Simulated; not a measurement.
Amorphous Si39O54C12, 105 atoms at 2.30 g/cm³, one PBE-relaxed geometry, zone centre. Methods: PBE, scalar-relativistic without spin-orbit coupling; r2SCAN, scalar-relativistic without spin-orbit coupling; HSE06, scalar-relativistic without spin-orbit coupling. PBE was run without spin polarisation, r2SCAN and HSE06 with it, so their differences from PBE can include an effect of spin as well as of the functional. Plane waves to 420 eV (r2SCAN 500 eV); exact exchange is cut at the cell's faces. At PBE the levels at both edges of the gap are localised (band-tail or defect states), and the nearest spread-out levels lie 2.9 eV apart at the zone centre.

A CHGNet melt-quench gave the starting glass, which DFT then relaxed. O atoms were pushed apart under 1.9 Å during the dynamics, to hinder bonds among them. The hot cell started wider than the set density and was brought back towards it in steps. It is the lowest in DFT energy of 4 quenches. It is a model cell: composition and starting density were chosen by hand, and all elements were melted together. No dispersion term was used. Its density started from a set value of 2.32 and ended at 2.30 g/cm³. The quench (nominally 400 K/ps over its main leg) was far faster than any real one, so the model tends to hold more defects than a real film. One small periodic cell is one sample of the glass; other quenches scatter about these values. Volume and shape were free in the relaxation.

The relaxation ran on the zone centre alone. At PBE the gap between localised states is 0.89 eV on a 2×2×2 Γ-centred mesh, and the spacing at the zone centre alone 0.91 eV.

### Question
What zone-centre spacing does r2SCAN give, roughly?

### Answer
1.02 eV (+0.11 eV against PBE without spin); its state has local moments that cancel over the cell.

### Question
What zone-centre spacing does HSE06 give, roughly?

### Answer
1.62 eV (+0.71 eV against PBE without spin); its state has local moments that cancel over the cell.

The highest filled and the lowest empty state spread over these numbers of atoms (participation numbers): PBE: 6.3 and 9.3; r2SCAN: 6.0 and 9.8; HSE06: 5.8 and 9.3.
